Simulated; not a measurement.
Take SbSI (space group Pnma, No. 62; a = 8.4607 Å, b = 4.0359 Å, c = 10.1848 Å) as the base.

Method: plane-wave PAW DFT at the PBEsol level (unnamed code 420 eV), no spin-orbit coupling.

One change was made to it. Results:

```csv
quantity,base,after
band gap (an upper bound: an edge found on the path is not a true extremum),1.55 eV,1.32 eV
shortest interatomic distance,2.498 Å,2.504 Å
density,5.36 g/cm³,5.99 g/cm³
```

Q: Which of these changes matches the shifts?
A. P = 3 GPa
B. P = 0.7 GPa
C. P = 1.5 GPa
D. P = 5 GPa

A: A, P = 3 GPa. For comparison, the band gap in the other runs: P = 0.7 GPa gives 1.53 eV; P = 5 GPa gives 1.19 eV; P = 1.5 GPa gives 1.46 eV.

With I and Sb present, leaving out spin-orbit coupling can shift gaps and masses markedly. Each relaxation kept the symmetry of its starting cell; stability was not tested.
